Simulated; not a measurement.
Worked example: self-consistent single point of Y (P-3m1, 2 atoms in the cell) in the unnamed code.

Level of theory: PBE (plane waves, PAW; the unnamed code).

The change in words: lattice scaled by 0.98; basis.ecutrho_ratio: default → 5. Reference geometry:
```yaml
crystal:
  lattice:
    - [1.81953, -3.15151, 0.00000]
    - [1.81953, 3.15151, 0.00000]
    - [0.00000, 0.00000, 5.71281]
  atoms:
    - { symbol: Y, position: [0.33333, 0.66667, 0.25875] }
    - { symbol: Y, position: [0.66667, 0.33333, 0.75000] }
```

Reference input (self-consistent single point, DFT, PBE, plane waves, default PAW files): basis.ecutwfc = 420 eV; kpoints.mp_grid.grid = 10 10 6; hamiltonian.xc = pbe; hamiltonian.pseudopotentials = {kind: paw} (the program's default PAW files); scf.occupations.method = gaussian; scf.occupations.width = 0.1 eV. This run's input differs from it in these lines:

Unnamed-code input:
```diff
@@ -2,5 +2,5 @@
   lattice:
-    - [1.819525, -3.151510, 0.000000]
-    - [1.819525, 3.151510, 0.000000]
-    - [0.000000, 0.000000, 5.712810]
+    - [1.783134, -3.088480, 0.000000]
+    - [1.783134, 3.088480, 0.000000]
+    - [0.000000, 0.000000, 5.598554]
   atoms:
@@ -10,2 +10,3 @@
   ecutwfc: 420.0 eV
+  ecutrho_ratio: 5
 kpoints:
```

Log, with long lists cut:

```
SCF iter   1: F=—  HF=-7697.308641 eV  |F-HF|=—  |Δ(HF+E_count)|=         —  Δρ=1.84e-3  dr2=1.94e-3  ethr=1.77e-3  ⟨swp⟩=4.5  Hψ=4731  notcnv=0
all-band conjugate gradients solve this SCF's bands
preconditioner: auto → Kerker (q_TF=auto, 2.298 Å⁻¹)
SCF iter   2: F=—  HF=-7697.308786 eV  |F-HF|=—  |Δ(HF+E_count)|=   1.44e-4  Δρ=1.20e-3  dr2=8.31e-4  ethr=8.81e-6  ⟨swp⟩=2.1  Hψ=2299  notcnv=0
SCF iter   3: F=—  HF=-7697.308959 eV  |F-HF|=—  |Δ(HF+E_count)|=   1.74e-4  Δρ=2.61e-4  dr2=5.40e-5  ethr=3.78e-6  ⟨swp⟩=2.2  Hψ=1266  notcnv=0
SCF iter   4: F=—  HF=-7697.308943 eV  |F-HF|=—  |Δ(HF+E_count)|=   1.62e-5  Δρ=1.49e-4  dr2=1.01e-5  ethr=2.45e-7  ⟨swp⟩=2.3  Hψ=1576  notcnv=0
iter 5 did not close the SCF: its close was put off for the readings that it lacked (scf_convergence_deferred on its scf_iter line)
SCF iter   5: F=-7697.308942 eV  HF=-7697.308941 eV  |F-HF|=6.62e-8  |Δ(HF+E_count)|=   1.36e-6  Δρ=1.43e-5  dr2=6.35e-8  ethr=4.59e-8  ⟨swp⟩=2.3  Hψ=1805  notcnv=0
SCF iter   6: F=-7697.308942 eV  HF=-7697.308942 eV  |F-HF|=7.40e-9  |Δ(HF+E_count)|=   7.63e-8  Δρ=4.88e-6  dr2=1.18e-8  ethr=2.89e-10  ⟨swp⟩=2.3  Hψ=4124  notcnv=0
SCF 1 converged in 6 iterations: F = -7697.308942 eV  dr2 = 1.18e-8
Free energy (F): -7697.308942 eV
Internal energy: -7697.292776 eV  (E = F + TS)
E sigma→0 (E₀):  -7697.300859 eV
Entropy (-TS):   -0.016166 eV (-8.083 meV/atom)
Fermi energy:    10.076078 eV
--- Forces (eV/Å), atoms counted from 1 ---
  atom   1  Y      0.00000000     0.00000000    -0.20703792
  atom   2  Y     -0.00000000    -0.00000000     0.20703792
--- Stress (GPa, compression-positive) ---
        3.139772       0.000000      -0.000000
        0.000000       3.139772      -0.000000
       -0.000000      -0.000000       2.296514
  P = ⅓ Tr σ = 2.8587 GPa (28.587 kbar)
  The stress holds the Pulay correction. Without it, at fixed plane waves, as pw.x and ABINIT print it: P = 2.8546 GPa
```

The run converged in 6 iterations. Against the reference run the free energy rises by 17.2 meV/atom, the pressure goes from 0.11 to 2.86 GPa and the largest force goes from 0.181 to 0.207 eV/Å.

The starting cell has typed, rounded lattice constants, without a prior relaxation at this level. Its lattice was rescaled by up to half a per cent. One atom was moved a little off its site on purpose. For this run, on top of that: lattice scaled by 0.98. The unnamed code's pressure includes its estimate of the finite-basis (Pulay) stress.
